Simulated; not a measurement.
## A computed series for Pb: response to strain

Consider Pb in the fcc (Cu type) structure (space group Fm-3m, No. 225; a = 4.9341 Å; relaxed with 0.1 eV smearing).

Strains are applied to the cell and any free atomic positions relax.

Level of theory: PBEsol (plane waves to 420 eV, PAW, no SOC).

Candidates:
(a) isotropic strain −3.00 %
(b) isotropic strain −2.00 %
(c) isotropic strain −1.50 %

Notes on the quantities. energy relative to the base: free energy F.

Problem. Estimate the energy of each relative to the unstrained base, in meV/atom, and list them lowest first.

Solution. (c) isotropic strain −1.50 % (+9.5 meV/atom), (b) isotropic strain −2.00 % (+17 meV/atom), (a) isotropic strain −3.00 % (+40 meV/atom)

Stability against distortions was not tested.

The program is an electronic-structure code.
